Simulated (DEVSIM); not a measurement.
Structure: Mo/Ta2O5/p-In0.53Ga0.47As capacitor, at 300 K.

Layer 1 from the left is Ta2O5, thickness (nm) 3.80. Layer 2 from the left is In0.53Ga0.47As, thickness (nm) 12000, Na (cm⁻³) 2.3e15.

Metal gate on the left, work function 4.6 eV. Fixed charge at the semiconductor interface 1.5e10 cm⁻² (in units of +e); interface traps 1e10 cm⁻² eV⁻¹, uniform in energy, neutral level at 0.5 of the gap above the valence band.

The device is made up for the run: typed textbook-type constants, with dimensions and the other settings drawn at random. Values at 300 K.

Ta2O5: gap (eV) 4.4, affinity (eV) 3.3, permittivity 24. In0.53Ga0.47As: gap (eV) 0.74, affinity (eV) 4.51, permittivity 13.9, Nc (cm⁻³) 2.1e17, Nv (cm⁻³) 7.7e18.

Simulated with DEVSIM: 1D Poisson equation in equilibrium, Boltzmann statistics, complete ionisation; no quantum confinement or tunnelling. Metal contacts follow the ideal Schottky-Mott rule: no Fermi-level pinning, no interface dipoles.

Task: What does the simulation give for the flat-band voltage, the threshold voltage (band bending 2φF), the minimum of the low-frequency capacitance?

Result: flat-band voltage -0.44 V; threshold voltage (band bending 2φF) -0.02 V; minimum of the low-frequency capacitance 0.0298 μF/cm².
